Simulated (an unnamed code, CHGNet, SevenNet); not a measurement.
ZrH2 (I4/mmm, No. 139): properties by level of theory

```tsv
level (code)	equilibrium lattice constant a (Å)	c axis length (Å)
CHGNet-r²SCAN	3.506	4.473
SevenNet-0	3.555	___
SevenNet-l3i5	___	4.428
LDA (unnamed code)	3.496	___
PBE-D3(BJ) (unnamed code)	3.506	___
r²SCAN+rVV10 (unnamed code)	___	4.416
```

**Question.** Fill in the missing entries.

**Answer.** 
- SevenNet-0, c axis length (Å): 4.400
- SevenNet-l3i5, equilibrium lattice constant a (Å): 3.549
- LDA (unnamed code), c axis length (Å): 4.308
- PBE-D3(BJ) (unnamed code), c axis length (Å): 4.335
- r²SCAN+rVV10 (unnamed code), equilibrium lattice constant a (Å): 3.516

Caveats: the relaxation could not lower the start's symmetry, so the cell can be a saddle point above a distorted one (CHGNet-r²SCAN, SevenNet-0, SevenNet-l3i5, LDA, PBE-D3(BJ), r²SCAN+rVV10). The unnamed code's density-functional and Hartree–Fock values are scalar-relativistic unless marked +SOC, with PAW data made under PBE.

Computed values are for the static lattice.
